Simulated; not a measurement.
# GaS (P6₃/mmc, No. 194, 8 atoms in the cell; start mp-556742)

The numbers are results of PBE0-D3(BJ) (PAW), not measurements.

Cell: relaxed with PBE-D3(BJ): a = b = 3.5933 Å, c = 15.3290 Å, α = β = 90.00°, γ = 120.00°. It holds two layers, stacked with Ga above Ga; ordinary β-GaS has the same space group but Ga above S.

```json
{
  "interlayer_binding_energy": "21.6 meV/Å²"
}
```

The computed numbers hold no vibrational or temperature effects.

It cost around 18 core-minutes (rough) of CPU time.

A start named mp-… is a Materials Project structure, which need not be a measured phase.
